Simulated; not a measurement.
Antifluorite Rb2S

Method: PBE-D4 (plane waves, PAW).

Run with plane-wave cutoff 500 eV, 10×10×10 k mesh, Fermi–Dirac smearing 0.05 eV, scalar-relativistic PAW data made under PBE.

Cell: relaxed at this level.

```
Quantity                                 Result
------------------  ---------------------------
volume per atom                   39.05 Å³/atom
lattice constant a                      7.767 Å
band gap            2.02 eV (on the SCF k mesh)
```

Spin–orbit coupling is not included.

Static lattice: no zero-point or thermal effects.
